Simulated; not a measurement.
A geometry from early in the relaxation of the (101) (indexed on the two-atom tetragonal cell) surface of TiAl in its 1x1 cell (cut with top plane Al + Ti, bottom plane Al + Ti), outermost plane spacing 2.32 Å in the ideal cut.

```
CELL_PARAMETERS angstrom
      2.82550     0.00000     0.00000
      0.00000     4.95231     0.00000
      0.00000     0.00000    18.50000
ATOMIC_POSITIONS crystal
  Al 0.00000 0.66301 0.43407
  Ti 0.50000 0.16715 0.44403
  Al 0.00000 0.36044 0.56593
  Ti 0.50000 0.85630 0.55597
```

Model: 4-atom slab, Al2Ti2, 2.3 Å thick at the start (thin: gaps and levels are the slab's own), 13x8x1 mesh, Fermi-Dirac 0.1 eV, dipole correction, one frame; start symmetry kept, larger cells not searched; no spin, no spin-orbit, no U.

### Question
Which of the free atoms feel forces over three tenths of the largest with PBE, and what are they?

### Answer


| atom | Fx (eV/Å) | Fy | Fz |
|---|---|---|---|
| Ti2 | 0.00 | 0.18 | -0.29 |
| Ti4 | 0.00 | -0.18 | 0.29 |
